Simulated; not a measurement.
K on the 1x1 (101) surface of tetragonal HfO2 (a metastable polymorph) (cut with top plane O), one in a 1x1 cell, energies for each (23.0 Å²). Energies are against an atom of bcc K, without zero-point or thermal terms; each row is named by its start. No converged result for: 6 more starts.

Host crystal: tetragonal HfO2, with a band gap (PBE, scalar-relativistic without spin-orbit coupling).

The numbers are results of PBE (plane waves to 420 eV, PAW), not measurements.

Slab: 19 atoms, 7.6 Å thick at the start under the adsorbate (thin: gaps and levels are the slab's own); k 6x3x1, smearing 0.01 eV, dipole-corrected; 8 atoms held, the rest relaxed; each run with such symmetry as its start has; spin-polarised, no spin-orbit, no U, no dispersion correction. The odd electron from K leaves a partly filled band, which this k-mesh samples coarsely at so small a smearing, so small energy differences between rows are uncertain.

A negative adsorption energy means that the adsorbate is more stable on the surface than in its reference. In this cell each K atom sits only 3.6 Å from its periodic images, closer than neighbours in bcc K, so the energies are those of a crowded layer and don't tell how a lone K atom binds. Starts that drift may end in the same place. Heights count from the host atoms within 0.3 Å of the top one.

```tsv
starting site	E_ads (eV)	height (Å)	nearest host atom (Å)	nearby host atoms (not all bonded)	change of the vacuum step (eV)	lateral drift (Å)	moment (μB)
top O	0.18	2.75	O 2.65	3 Hf + O	-0.55	0.3	0.0
hollow Hf-Hf-O-O-O over O at depth 1.8 Å	0.26	2.32	O 2.95	3 Hf + 2 O	-0.17	0.3	0.0
bridge O-O (span 4.0 Å)	0.18	2.61	O 2.65	3 Hf + O	-0.58	1.7	0.0
```
